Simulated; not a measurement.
A (0001) superlattice of 6 layers of ZnO and 6 of CdO (both in the wurtzite type), in-plane lattice that of ZnO; the cell holds Zn6O12Cd6 (CdO held in this type, which need not be the stable form). The layers are 15.9 Å (ZnO) and 19.4 Å (CdO) thick, and the averaged potential energy of an electron has a slope of +7.6 MV/cm × e in ZnO.

These are PBE (plane waves to 420 eV, PAW) values and carry that method's errors. PBE leaves the strained CdO and the whole superlattice without a gap (bands overlap by about 0.02 to 0.03 eV), so free carriers can screen part of the field, and the slopes are not those of an insulating stack. Spin–orbit coupling is left out. Its k-point mesh 12×12×1, Fermi–Dirac width 0.01 eV.

**Question.** What slope does periodicity ask of CdO, and what drop builds up across ZnO?

**Answer.** The potential must return over a period, so the slope in CdO is −(+7.6) × 15.9 / 19.4 ≈ -6 MV/cm × e if the steps at the two interfaces cancel; the supercell shows -5.3. The drop across ZnO is 1.21 eV.
